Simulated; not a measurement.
Take MgTe in the zinc blende structure (space group F-43m, No. 216; a = 6.509 Å) as the base. Axes: x, y, z lie along the cube axes.

Calculations: unnamed code, PBE, PAW, cutoff 420 eV, no spin-orbit coupling.

For the base:

Valence-band top at Γ: 0.00, 0.00, 0.00 eV

The change: tensor shear ε_xy = +0.86 % (engineering shear γ = 0.0172); the atoms relax in the strained cell.

Q: Estimate the effect on the valence-band top at Γ.

A: The valence-band top at Γ (three highest levels, from the VBM) goes from 0.00, 0.00, 0.00 eV to 0.00, -0.05, -0.10 eV.

Q: How does this affect the energy relative to the base?

A: The energy goes up by 0.6 meV/atom.

Q: Predict the new stress.

A: The stress (xx, yy, zz, yz, xz, xy; compression positive) comes out as (-0.01, -0.01, -0.01, 0.00, 0.00, -0.30) GPa.

With Te present, leaving out spin-orbit coupling can change the band edges. The levels and masses belong to the bands next to the band gap. No phonon test of stability was made.
